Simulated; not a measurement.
```xyz
14
Lattice="2.7219 0.0000 0.0000 -1.3610 2.3573 0.0000 0.0000 0.0000 30.2127" Properties=species:S:1:pos:R:3 pbc="T T T"
Ru     0.0000     0.0000     0.0322
Ru     0.0000     1.5715     2.1589
Ru     0.0000     0.0000     4.3161
Ru     0.0000     1.5715     6.4733
Ru     0.0000     0.0000     8.6000
Ru     0.0000     1.5715    10.7490
Ru     0.0000     3.1430    12.9896
Ru     0.0000     0.0000    15.1386
Ru     0.0000     3.1430    17.2653
Ru     0.0000     0.0000    19.4224
Ru     0.0000     3.1430    21.5796
Ru     0.0000     0.0000    23.7063
Ru     0.0000     3.1430    25.8553
Ru     0.0000     1.5715    28.0959
```

Calculation: PBE (plane waves to 420 eV, PAW). Spin–orbit coupling is left out; the runs are not spin-polarised. Its k-point mesh 27×27×3, Fermi–Dirac width 0.1 eV.

Q: This stack holds a planar fault. Which, and at what energy?

A: 2 × I2 fault in 2H of Ru, layers hhhhhcchhhhhcc; about 600 mJ/m² each.
